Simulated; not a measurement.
MgPt (P2₁3, No. 198, 8 atoms in the cell; start mp-12651), treated with PBEsol (plane waves, PAW).

Numerical settings: plane-wave cutoff 520 eV, 12×12×12 k mesh, Fermi–Dirac smearing 0.05 eV, scalar-relativistic PAW data made under PBE.

Cell (relaxed at this level):

```cif
data_Mg4Pt4
_chemical_formula_sum 'Mg4 Pt4'
_space_group_name_H-M_alt 'P 1'
_space_group_IT_number 1
_cell_length_a 5.02745
_cell_length_b 5.02745
_cell_length_c 5.02745
_cell_angle_alpha 90.000
_cell_angle_beta 90.000
_cell_angle_gamma 90.000
loop_
_space_group_symop_operation_xyz
  'x, y, z'
loop_
_atom_site_label
_atom_site_type_symbol
_atom_site_fract_x
_atom_site_fract_y
_atom_site_fract_z
_atom_site_occupancy
Mg1 Mg 0.15544 0.34456 0.65544 1
Mg2 Mg 0.34456 0.65544 0.15544 1
Mg3 Mg 0.65544 0.15544 0.34456 1
Mg4 Mg 0.84456 0.84456 0.84456 1
Pt1 Pt 0.85303 0.64697 0.35303 1
Pt2 Pt 0.64697 0.35303 0.85303 1
Pt3 Pt 0.35303 0.85303 0.64697 1
Pt4 Pt 0.14697 0.14697 0.14697 1
```

Task: Estimate the bulk modulus B0 that the calculation returns.

Result: 
* **bulk modulus B0**: 126 GPa

The run finds no gap.

Note: the bulk modulus is −V dP/dV from two relaxed cells at ±2 % in volume; the relaxation could not lower the start's symmetry, so the cell can be a saddle point above a distorted one.

Spin–orbit coupling is not included.

Static lattice: no zero-point or thermal effects.

A start named mp-… is a Materials Project structure, which need not be a measured phase.
